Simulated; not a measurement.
Start of a relaxation of BaZrO3/LaScO3 cubic perovskite (001) superlattice Ba5La3Sc4Zr4O24 on LaScO3, with like interfaces (LaScO3 held in this type, which need not be the stable form; untilted and non-polar, as the cell's symmetry holds it, where a distortion can lie lower):

```
CELL_PARAMETERS angstrom
      4.07074     0.00000     0.00000
      0.00000     4.07074     0.00000
      0.00000     0.00000    33.86347
ATOMIC_POSITIONS crystal
  Ba 0.00000 0.00000 0.00000
  O  0.50000 0.50000 0.00000
  Zr 0.50000 0.50000 0.06436
  O  0.50000 0.00000 0.06436
  O  0.00000 0.50000 0.06436
  Ba 0.00000 0.00000 0.12873
  O  0.50000 0.50000 0.12873
  Zr 0.50000 0.50000 0.19309
  O  0.50000 0.00000 0.19309
  O  0.00000 0.50000 0.19309
  Ba 0.00000 0.00000 0.25745
  O  0.50000 0.50000 0.25745
  Zr 0.50000 0.50000 0.32181
  O  0.50000 0.00000 0.32181
  O  0.00000 0.50000 0.32181
  Ba 0.00000 0.00000 0.38618
  O  0.50000 0.50000 0.38618
  Zr 0.50000 0.50000 0.45054
  O  0.50000 0.00000 0.45054
  O  0.00000 0.50000 0.45054
  Ba 0.00000 0.00000 0.51490
  O  0.50000 0.50000 0.51490
  Sc 0.50000 0.50000 0.57714
  O  0.50000 0.00000 0.57714
  O  0.00000 0.50000 0.57714
  La 0.00000 0.00000 0.63724
  O  0.50000 0.50000 0.63724
  Sc 0.50000 0.50000 0.69735
  O  0.50000 0.00000 0.69735
  O  0.00000 0.50000 0.69735
  La 0.00000 0.00000 0.75745
  O  0.50000 0.50000 0.75745
  Sc 0.50000 0.50000 0.81756
  O  0.50000 0.00000 0.81756
  O  0.00000 0.50000 0.81756
  La 0.00000 0.00000 0.87766
  O  0.50000 0.50000 0.87766
  Sc 0.50000 0.50000 0.93777
  O  0.50000 0.00000 0.93777
  O  0.00000 0.50000 0.93777
```

Calculation: PBE (plane waves to 420 eV, PAW). Spin–orbit coupling is left out. Both interfaces join a BaO to a ScO2 layer, which leaves the cell one electron short of filled valence bands: it is hole-doped and has no gap, unlike the two parent insulators. Its k-point mesh 9×9×1, Fermi–Dirac width 0.05 eV.

Held fixed: cell quantities a, b, angles; free forces relaxed under 0.02 eV/Å.

### Question
What does it relax into, and how much energy is released?

### Answer
The energy falls by 0.834 eV, and the end has space group P4/mmm, which the start had and the run cannot lower.

```
CELL_PARAMETERS angstrom
      4.07074     0.00000     0.00000
      0.00000     4.07074     0.00000
      0.00000     0.00000    33.93090
ATOMIC_POSITIONS crystal
  Ba 0.00000 0.00000 0.00292
  O  0.50000 0.50000 0.00296
  Zr 0.50000 0.50000 0.06611
  O  0.50000 0.00000 0.06608
  O  0.00000 0.50000 0.06608
  Ba 0.00000 0.00000 0.13013
  O  0.50000 0.50000 0.13007
  Zr 0.50000 0.50000 0.19372
  O  0.50000 0.00000 0.19373
  O  0.00000 0.50000 0.19373
  Ba 0.00000 0.00000 0.25745
  O  0.50000 0.50000 0.25745
  Zr 0.50000 0.50000 0.32118
  O  0.50000 0.00000 0.32117
  O  0.00000 0.50000 0.32117
  Ba 0.00000 0.00000 0.38478
  O  0.50000 0.50000 0.38483
  Zr 0.50000 0.50000 0.44879
  O  0.50000 0.00000 0.44882
  O  0.00000 0.50000 0.44882
  Ba 0.00000 0.00000 0.51198
  O  0.50000 0.50000 0.51194
  Sc 0.50000 0.50000 0.57455
  O  0.50000 0.00000 0.58208
  O  0.00000 0.50000 0.58208
  La 0.00000 0.00000 0.62946
  O  0.50000 0.50000 0.63698
  Sc 0.50000 0.50000 0.69682
  O  0.50000 0.00000 0.70221
  O  0.00000 0.50000 0.70221
  La 0.00000 0.00000 0.75745
  O  0.50000 0.50000 0.75745
  Sc 0.50000 0.50000 0.81808
  O  0.50000 0.00000 0.81269
  O  0.00000 0.50000 0.81269
  La 0.00000 0.00000 0.88545
  O  0.50000 0.50000 0.87792
  Sc 0.50000 0.50000 0.94035
  O  0.50000 0.00000 0.93282
  O  0.00000 0.50000 0.93282
```
